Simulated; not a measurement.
# Response to strain in Ta

The parent structure is Ta in the bcc (W type) structure (space group Im-3m, No. 229; relaxed with 0.1 eV smearing).

```xyz
1
Lattice="-1.6602 1.6602 1.6602 1.6602 -1.6602 1.6602 1.6602 1.6602 -1.6602" Properties=species:S:1:pos:R:3 pbc="T T T"
Ta     0.0000     0.0000     0.0000
```

Cartesian axes are those of the cell as printed.

Strains are applied to the cell and any free atomic positions relax; under biaxial strain the out-of-plane vector relaxes too.

All numbers come from PBE (plane waves to 420 eV, PAW, no spin-orbit coupling).

Candidates:
(a) biaxial strain +1.50 %, plane normal [001], relaxed out of plane
(b) biaxial strain −1.50 %, plane normal [001], relaxed out of plane
(c) biaxial strain −1.00 %, plane normal [001], relaxed out of plane
(d) biaxial strain −2.50 %, plane normal [001], relaxed out of plane

Notes on the quantities. in-plane stress: mean in-plane stress (compression positive).

Question: Order them by in-plane stress, highest first.

Answer: (d) biaxial strain −2.50 %, plane normal [001], relaxed out of plane (+6.2 GPa), (b) biaxial strain −1.50 %, plane normal [001], relaxed out of plane (+3.6 GPa), (c) biaxial strain −1.00 %, plane normal [001], relaxed out of plane (+2.4 GPa), (a) biaxial strain +1.50 %, plane normal [001], relaxed out of plane (-3.2 GPa)

Whether these cells are dynamically stable was not tested. All final runs are without spin polarisation.

The program is a code for electronic structure.
